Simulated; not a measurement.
```yaml
crystal:
  lattice:
    - [3.20282, 0.00000, 0.00000]
    - [-1.60141, 2.77372, 0.00000]
    - [0.00000, 0.00000, 26.46963]
  atoms:
    - { symbol: B, position: [0.00000, 0.00000, 0.00016] }
    - { symbol: P, position: [0.00000, 0.00000, 0.07523] }
    - { symbol: B, position: [0.66667, 0.33333, 0.10032] }
    - { symbol: P, position: [0.66667, 0.33333, 0.17455] }
    - { symbol: B, position: [0.33333, 0.66667, 0.19951] }
    - { symbol: P, position: [0.33333, 0.66667, 0.27462] }
    - { symbol: B, position: [0.66667, 0.33333, 0.29979] }
    - { symbol: P, position: [0.66667, 0.33333, 0.37480] }
    - { symbol: B, position: [0.33333, 0.66667, 0.39999] }
    - { symbol: P, position: [0.33333, 0.66667, 0.47501] }
    - { symbol: B, position: [0.66667, 0.33333, 0.50020] }
    - { symbol: P, position: [0.66667, 0.33333, 0.57522] }
    - { symbol: B, position: [0.33333, 0.66667, 0.60036] }
    - { symbol: P, position: [0.33333, 0.66667, 0.67543] }
    - { symbol: B, position: [0.66667, 0.33333, 0.70052] }
    - { symbol: P, position: [0.66667, 0.33333, 0.77476] }
    - { symbol: B, position: [0.00000, 0.00000, 0.79971] }
    - { symbol: P, position: [0.00000, 0.00000, 0.87482] }
    - { symbol: B, position: [0.66667, 0.33333, 0.89999] }
    - { symbol: P, position: [0.66667, 0.33333, 0.97501] }
```

These are PBE (plane waves to 420 eV, PAW) values and carry that method's errors. Scalar-relativistic, without spin–orbit coupling; PBE gaps are too small against experiment. Its k-point mesh 9×9×2, Fermi–Dirac width 0.01 eV.

Q: Which polytype is this, and how does it compare with the cubic form?

A: BP 10H (hchhhhhchh), stacking ACBCBCBCAC, hexagonality 80 %, space group P3m1 (a stacking that need not occur in nature); +7.6 meV/atom against 3C, layer spacing over a = 0.8264 (ideal 0.8165).
